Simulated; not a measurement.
Problem. Name crystals whose band gap lies between 1.6 and 2.5 eV and whose hole conductivity mass lies between 3.3 and 5.2 mₑ, by PBEsol, rigid bands run with an electronic-structure code.

Solution. Many crystals can fit; among those computed here:
- Li2O2 (P6_3/mmc): 2.20 eV, 3.6 mₑ
- Rb$_{2}$S (Fm-3m): 2.00 eV, 4.1 mₑ

Masses are for dilute carriers at 300 K, harmonic means over directions unless an axis is named. Spin-orbit coupling is left out.

Formula and space group known from diffraction (Crystallography Open Database), not checked to be the room-temperature form: Li2O2 (P6_3/mmc), Rb2S (Fm-3m).
